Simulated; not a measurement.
Take YN in the rock salt structure (space group Fm-3m, No. 225; a = 4.856 Å) as the base.

Level of theory: PBEsol/PAW, scalar-relativistic without spin-orbit coupling.

Base values:

```
Item        Value
--------  -------
Pressure  0.0 GPa
Band gap  0.08 eV
```

The change: an isotropic linear strain of −0.76 %, atoms relaxed at fixed cell.

Task: What does the calculation give for the pressure and band gap after the change?

Result: The pressure goes from zero to 4.1 GPa; the band gap narrows from 0.08 eV to 0.03 eV.

No phonon test of stability was made. The base started in Pnma and relaxed to Fm-3m at this level. The final runs are not spin-polarised. The small gap of YN can change with the level of theory.
